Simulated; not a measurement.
Surface energy of the (310) surface of bcc Nb in its 1x1 cell, outermost plane spacing 1.05 Å in the ideal cut, worked from total energies, which count from the potentials' own zero.

These are LDA, at the PBE geometry (plane waves to 420 eV, PAW) values and carry that method's errors.

Model: 11-atom slab, 10.5 Å thick at the start (thin: gaps and levels are the slab's own), 12x7x1 mesh, Fermi-Dirac 0.1 eV, dipole correction, single point; on the structure that PBE left under its start's symmetry; no spin, no spin-orbit, no U.

```json
[
 {"quantity": "slab, Nb11", "value": "-48862.4711 eV"},
 {"quantity": "bulk cell, Nb, on the slab's in-plane mesh", "value": "-4442.5645 eV"},
 {"quantity": "area of one face", "value": "17.333 Å²"}
]
```

**Question.** What surface energy follows, as the mean over the slab's two faces?

**Answer.** the slab holds N = 11 bulk cells, so E(slab) − N·E(bulk) = 5.738 eV. Divided by 2A = 34.67 Å² this is 165.5 meV/Å², and with 1 eV/Å² = 16.02 J/m², γ = 2.65 J/m².
